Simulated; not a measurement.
Functionals compared on the (111) surface of tetragonal CuAl2 in its 1x1 cell (cut with top plane 2 Al, bottom plane Al + 2 Cu), outermost plane spacing 0.59 Å in the ideal cut, in the program (plane waves, PAW). The structure was relaxed with PBE; the other rows are single points on it. Cutoff 420 eV (500 eV for r2SCAN).

Slab: 42 atoms, Al28Cu14, 10.7 Å thick at the start; k 6x6x1, smearing 0.1 eV, dipole-corrected; all atoms relaxed; symmetry of the start imposed; no spin, no spin-orbit, no U. These notes are the PBE run's.

```
functional  work function of the top face (eV)  rough cost of the single point
----------  ----------------------------------  ------------------------------
PBE                                       4.25                               –
LDA                                       4.44  around 12 core-minutes (rough)
PBEsol                                    4.31         roughly 13 core-minutes
RPBE                                      4.17  around 13 core-minutes (rough)
r2SCAN                                     [?]    very roughly 24 core-minutes
```

Task: Complete the blanks.

Result: 
- r2SCAN, work function of the top face (eV): 4.31

The program is an electronic-structure code.
